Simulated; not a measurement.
Density of states of a sheet of Te₂Pt (3 atoms in the cell).

```
Te2Pt
1.0
    3.93289     0.00000     0.00000
   -1.96645     3.40598     0.00000
    0.00000     0.00000    17.26327
Pt Te
1 2
Direct
  0.00000   0.00000   0.50000
  0.33333   0.66667   0.59452
  0.66667   0.33333   0.40548
```

Method of the run: revPBE, PAW files made with PBE (plane waves).

SCF settings: kpoints.mp_grid.grid = 5 5 1; hamiltonian.xc = revpbe; hamiltonian.pseudopotentials = {kind: paw} (the program's default PAW files); scf.occupations.method = cold; scf.occupations.width = 0.136 eV. Keys of the DOS step: output.dos.nscf_kmesh.grid = 10 10 1.

The starting cell was generated: these elements placed on a structure prototype, without a prior relaxation; it need not be a known phase or ordering of this composition. Its lattice was rescaled in the plane by a random factor within 2.5 % of one. Spin-orbit coupling is off. Spin polarisation is off.

Total DOS (both spins), as means of the tabulated values in each energy bin; the zero is the program's Fermi level or highest filled level, and the curve is cut to this window:

```
E (eV) | states/eV/cell
    -7.88 |  0.00
    -7.62 |  0.00
    -7.38 |  0.00
    -7.12 |  0.00
    -6.88 |  0.00
    -6.62 |  0.00
    -6.38 |  0.00
    -6.12 |  0.00
    -5.88 | ### 0.96
    -5.62 | ###### 1.60
    -5.38 | ###### 1.73
    -5.12 | ###### 1.83
    -4.88 | ####### 1.94
    -4.62 | ############################## 8.49
    -4.38 | ########################## 7.40
    -4.12 | ######### 2.64
    -3.88 | ##################### 5.87
    -3.62 | ######### 2.44
    -3.38 | ############### 4.18
    -3.12 | #### 1.16
    -2.88 | ############################ 7.84
    -2.62 | ############ 3.43
    -2.38 | #### 1.07
    -2.12 | ####### 1.90
    -1.88 | ############ 3.33
    -1.62 | ############## 3.94
    -1.38 | ############### 4.14
    -1.12 | ####### 2.08
    -0.88 | ##### 1.49
    -0.62 | #### 1.04
    -0.38 | ### 0.89
    -0.12 | ## 0.62
     0.12 | ####### 1.87
     0.38 | ########### 2.97
     0.62 | ######## 2.20
     0.88 | ############## 3.93
```

Keys are those of the program.
